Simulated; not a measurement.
Consider NbN in the rock salt structure (space group Fm-3m, No. 225; a = 4.411 Å).

Method: r2SCAN, no spin-orbit coupling.

One change was made to it. Results:

| quantity | base | after |
|---|---|---|
| band gap | zero | zero |
| density | 8.27 g/cm³ | 8.38 g/cm³ |

**Question.** Which of these changes matches the shifts?
A. pressure 45 GPa
B. pressure 18 GPa
C. pressure 4.2 GPa
D. pressure 9 GPa

**Answer.** C, pressure 4.2 GPa. For comparison, the density in the other runs: pressure 45 GPa gives 9.23 g/cm³; pressure 9 GPa gives 8.49 g/cm³; pressure 18 GPa gives 8.70 g/cm³.

Load acts through the strain it causes; cell and atoms are relaxed under it. Stability against distortions was not tested. Competing high-pressure phases were not computed. All final runs are without spin polarisation.
